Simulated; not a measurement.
A structure of (Au,Pd) alloy cell Au3Pd (face-centred cubic start) off equilibrium:

```
CELL_PARAMETERS angstrom
      4.10936     4.10936     4.10936
      4.10936    -4.10936     4.10936
      4.10869    -4.10936    -4.10869
ATOMIC_POSITIONS crystal
  Au 0.00099 0.75298 0.74801
  Pd 0.25006 0.99983 0.75023
  Au 0.00298 0.49702 0.50199
  Pd 0.50017 0.24994 0.75023
  Pd 0.24990 0.75010 0.49981
  Au 0.74702 0.49901 0.74801
  Au 0.00105 0.24707 0.25399
  Au 0.49901 0.00099 0.50199
  Au 0.25293 0.49894 0.25399
  Pd 0.74990 0.25010 0.49981
  Au 0.49907 0.74903 0.25004
  Au 0.99896 0.00104 0.99792
  Au 0.25096 0.24904 0.99801
  Au 0.75097 0.00093 0.25004
  Au 0.49896 0.50104 0.99792
  Au 0.74705 0.75295 0.99801
```

These are PBE (plane waves to 420 eV, PAW) values and carry that method's errors. Spin–orbit coupling is left out. Its k-point mesh 6×6×6, Fermi–Dirac width 0.05 eV.

What forces act on the atoms (eV/Å, in the order given), and what is the pressure?


```csv
atom,Fx,Fy,Fz
Au1,0.045,0.000,0.146
Pd2,-0.025,0.000,0.016
Au3,0.049,0.103,-0.049
Pd4,-0.016,0.000,0.025
Pd5,0.019,0.000,-0.019
Au6,-0.146,0.000,-0.045
Au7,0.069,0.000,-0.124
Au8,0.049,-0.103,-0.049
Au9,0.124,0.000,-0.069
Pd10,0.019,0.000,-0.019
Au11,-0.017,0.000,-0.042
Au12,-0.073,0.000,0.073
Au13,-0.033,0.065,0.033
Au14,0.042,0.000,0.017
Au15,-0.073,0.000,0.073
Au16,-0.033,-0.065,0.033
```

Pressure: -0.91 GPa.
